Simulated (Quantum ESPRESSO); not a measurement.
**Cost against accuracy: ecutwfc for YC4O8 (P4/n, 26 atoms in the cell)**

Cell: a = 8.7971 Å, b = 8.7971 Å, c = 5.4403 Å, α = 90.00°, β = 90.00°, γ = 90.00°.

Method of the run: PBEsol, GBRV 1.5 ultrasoft (PBESOL) pseudopotentials (plane waves; Quantum ESPRESSO 7.5).

Base settings: ecutwfc = 40 Ry; ecutrho = 320 Ry; occupations = smearing; smearing = cold; degauss = 0.0147 Ry; potentials = {Y: y_pbesol_v1.4.uspp.F.UPF, C: c_pbesol_v1.2.uspp.F.UPF, O: o_pbesol_v1.2.uspp.F.UPF}; K_POINTS = automatic 2 2 4 0 0 0; conv_thr = 1e-09 Ry; mixing_beta = 0.7.

Misses are taken against the tightest run, 80 Ry (ecutrho: 320 Ry → 640 Ry), which need not be fully converged itself. The energy is the free energy per atom.

The count of work is k-points × plane waves × bands × iterations; it is no time, and leaves out set-up, grids and terms that scale otherwise. Core times come from one kind of shared machine and are given to one figure; runs under 30 s give none.

The starting cell comes from a database of computed structures (which also holds hypothetical and non-ambient phases and stackings), without a prior relaxation at this level. Its lattice was rescaled by a random factor within 2.5 % of one. In the base run, with a pressure of about -10 GPa the cell is away from its equilibrium volume at this level. In the base run, forces exceed 1 eV/Å. Without a gap this mesh is coarse (it stands for a supercell whose shortest vector is 18 Å).

The runs (ecutwfc): 16 Ry (ecutrho: 320 Ry → 128 Ry) | 20 Ry (ecutrho: 320 Ry → 160 Ry) | 24 Ry (ecutrho: 320 Ry → 192 Ry) | 28 Ry (ecutrho: 320 Ry → 224 Ry) | 32 Ry (ecutrho: 320 Ry → 256 Ry) | 36 Ry (ecutrho: 320 Ry → 288 Ry) | 40 Ry | 46 Ry (ecutrho: 320 Ry → 368 Ry) | 52 Ry (ecutrho: 320 Ry → 416 Ry) | 60 Ry (ecutrho: 320 Ry → 480 Ry) | 70 Ry (ecutrho: 320 Ry → 560 Ry) | 80 Ry (ecutrho: 320 Ry → 640 Ry).

Task: Which is the coarsest setting among those run that, with all tighter ones, holds the energy within 20 meV/atom of the reference, and what does it save?

Result: 36 Ry (ecutrho: 320 Ry → 288 Ry), off by 16 meV/atom; it needs 0.30 of the reference's count of work and about 0.3 of the reference's time.

Task: For at most 0.2 times the reference's count of work, which run misses the energy least?

Result: 28 Ry (ecutrho: 320 Ry → 224 Ry), with a miss of 180 meV/atom at a count of 0.18.

Task: What does the step from 40 Ry to 70 Ry (ecutrho: 320 Ry → 560 Ry) buy?

Result: It takes the miss in the energy from 11 to 1.3 meV/atom, for 2.5 times the count of work and roughly 2 times the time.

| ecutwfc | energy less reference (meV/atom) | pressure less reference (GPa) | largest difference in the force on any atom (eV/Å) | count of work / reference | core time / reference (rough) |
|---|---|---|---|---|---|
| 16 Ry (ecutrho: 320 Ry → 128 Ry) | 5753.85 | -149.24 | 0.573 | 0.076 | 0.07 |
| 20 Ry (ecutrho: 320 Ry → 160 Ry) | 2006.18 | -71.65 | 1.014 | 0.11 | 0.1 |
| 24 Ry (ecutrho: 320 Ry → 192 Ry) | 626.97 | -29.36 | 0.221 | 0.14 | 0.1 |
| 28 Ry (ecutrho: 320 Ry → 224 Ry) | 175.10 | -10.36 | 0.050 | 0.18 | 0.2 |
| 32 Ry (ecutrho: 320 Ry → 256 Ry) | 47.61 | -3.03 | 0.025 | 0.23 | 0.2 |
| 36 Ry (ecutrho: 320 Ry → 288 Ry) | 16.31 | -0.56 | 0.022 | 0.30 | 0.3 |
| 40 Ry | 10.64 | 0.00 | 0.013 | 0.33 | 0.3 |
| 46 Ry (ecutrho: 320 Ry → 368 Ry) | 8.08 | -0.04 | 0.006 | 0.44 | 0.4 |
| 52 Ry (ecutrho: 320 Ry → 416 Ry) | 4.85 | -0.08 | 0.001 | 0.52 | 0.5 |
| 60 Ry (ecutrho: 320 Ry → 480 Ry) | 2.17 | 0.03 | 0.001 | 0.65 | 0.6 |
| 70 Ry (ecutrho: 320 Ry → 560 Ry) | 1.29 | 0.05 | 0.000 | 0.82 | 0.7 |
| 80 Ry (ecutrho: 320 Ry → 640 Ry) | 0.00 | 0.00 | 0.000 | 1.0 | 1 |
